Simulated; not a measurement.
Cd(OH)2 (P-3m1, No. 164; cell taken from a computed entry), treated with PBE (plane waves, PAW).

Numerical settings: plane-wave cutoff 500 eV, scalar-relativistic PAW data made under PBE.

Computed at the level's own relaxed cell.

Task: What does this level give for the volume per atom, equilibrium lattice constant a and c axis length?

Result: 
* **volume per atom**: 10.69 Å³/atom
* **equilibrium lattice constant a**: 3.576 Å
* **c axis length**: 4.827 Å

Note: the relaxation could not lower the start's symmetry, so the cell can be a saddle point above a distorted one.

Static lattice: no zero-point or thermal effects.
